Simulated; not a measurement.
Levels about the gap of amorphous Si$_{24}$O$_{12}$C$_{12}$N$_{20}$H$_{8}$ (76 atoms in a cell of 937 Å³, 2.30 g/cm³; zone centre alone, so wide bands show as single levels with stretches between that a denser mesh fills), at the geometry that PBE relaxed, where it gives 2.0 GPa on a denser mesh. Exact exchange is cut at the faces of this small cell, which leaves a finite-size error. The participation number counts the atoms over which a state spreads; weights are charges in smoothed Voronoi cells. The levels come from a single point, so bond lengths are those of that geometry. Method of the levels: HSE06, scalar-relativistic without spin-orbit coupling. Sampling: the zone centre alone; Fermi-Dirac width 0.01 eV; collinear spin, started from moments on atoms (at the end a net moment of 0.0 μB, with unpaired spins of both signs, a broken-symmetry state; no other order was tried).

It comes from a melt-quench run on a machine-learned potential (CHGNet), relaxed afterwards by DFT. O and N atoms were pushed apart under 1.9 Å during the dynamics, to hinder bonds among them. The hot cell started wider than the set density and was brought back towards it in steps. It is the lowest in DFT energy of 2 quenches. It is a model cell: composition and starting density were chosen by hand, and all elements were melted together. No dispersion term was used. Its density started from a set value of 2.30 and ended at 2.30 g/cm³. The quench (nominally 710 K/ps over its main leg) was far faster than any real one, so the model tends to hold more defects than a real film. Values belong to this one cell and scatter from quench to quench. The volume was held where the preparation left it, at a PBE pressure of 2.0 GPa. Stress components on the final sampling reach 2.8 GPa. On a 2×2×2 Γ-centred mesh force components of up to 0.19 eV/Å stay, since the relaxation ran on the zone centre alone.

```tsv
E - E(highest filled), eV	filling	spin	participation number	largest on	weight Si	weight C	weight N	weight O
-0.96	filled	dn	14.3	N, 2 neighbours	0.29	0.24	0.38	0.04
-0.80	filled	up	23.0	N, 2 neighbours	0.35	0.27	0.28	0.04
-0.76	filled	dn	8.8	Si, 3 neighbours	0.42	0.24	0.23	0.03
-0.60	filled	up	10.8	Si, 3 neighbours	0.47	0.19	0.18	0.09
-0.27	filled	dn	16.8	C, 3 neighbours	0.32	0.31	0.28	0.04
-0.05	filled	up	7.6	Si, 3 neighbours	0.37	0.21	0.31	0.04
0.00	filled	dn	10.4	Si, 3 neighbours	0.35	0.24	0.30	0.04
0.97	empty	up	8.6	Si, 3 neighbours	0.44	0.23	0.23	0.02
0.98	empty	dn	7.6	Si, 3 neighbours	0.45	0.22	0.23	0.01
1.40	empty	up	16.2	C, 3 neighbours	0.34	0.36	0.19	0.06
1.63	empty	dn	21.3	C, 3 neighbours	0.33	0.34	0.21	0.06
1.71	empty	dn	11.7	Si, 3 neighbours	0.39	0.28	0.15	0.13
1.75	empty	up	15.9	C, 3 neighbours	0.25	0.38	0.28	0.04
1.96	empty	dn	18.5	C, 3 neighbours	0.26	0.38	0.26	0.05
```

Most localised among these is the filled level at -0.05 eV, on a Si atom, which has 3 neighbours (N 1.72 Å, N 1.80 Å, C 1.89 Å).
